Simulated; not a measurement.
**A computed series for Ag2O: pressure series**

Take Ag2O (space group Pn-3m, No. 224; a = 4.707 Å) as the base.

Cell and atoms are relaxed at each pressure.

Method: PBEsol (plane waves to 420 eV, PAW, no SOC).

Notes on the quantities. enthalpy: H = E + PV relative to the base's energy.

```csv
change,enthalpy,density
base,–,7.38 g/cm³
pressure −2 GPa,-0.22 eV/atom,7.20 g/cm³
pressure −1 GPa,-0.11 eV/atom,7.30 g/cm³
pressure 0.3 GPa,+0.03 eV/atom,7.41 g/cm³
pressure 0.7 GPa,+0.08 eV/atom,7.44 g/cm³
pressure 1.5 GPa,+0.16 eV/atom,7.50 g/cm³
pressure 3 GPa,+0.32 eV/atom,7.62 g/cm³
pressure 7.5 GPa,+0.78 eV/atom,7.93 g/cm³
pressure 10 GPa,+1.03 eV/atom,8.08 g/cm³
```

A case with no gap was solved on a k-mesh chosen for an insulator, which is coarse for it. Load acts through the strain it causes; cell and atoms are relaxed under it. No phonon test of stability was made. No other phases were tried under pressure. No Hubbard U is applied, and correlation can decide whether such a compound is a metal. The final runs are not spin-polarised.

The program is a code for electronic structure.
